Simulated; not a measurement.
The complex Cu vacancy + H interstitial + H interstitial in fcc Cu (the Cu site; off centre in the vacancy; off centre in the vacancy) and its isolated parts, neutral cells.

Level of theory: PBE, PAW (plane waves to 420 eV). Details: 32-site cell; 6×6×6 shifted k-points; no Hubbard U; finite-size errors of tenths of an eV; the relaxation kept the symmetry of the starting site.

```json
[
 {"defect": "Cu vacancy", "charge": "0", "E_f, elements as references (eV)": "1.11"},
 {"defect": "H interstitial", "charge": "0", "E_f, elements as references (eV)": "0.46"},
 {"defect": "H interstitial", "charge": "0", "E_f, elements as references (eV)": "0.46"},
 {"defect": "Cu vacancy + H interstitial + H interstitial", "charge": "0", "E_f, elements as references (eV)": "1.50"}
]
```

Binding energy, the parts less the complex: 1.11 + 0.46 + 0.46 − (1.50) = 0.53 eV, bound.
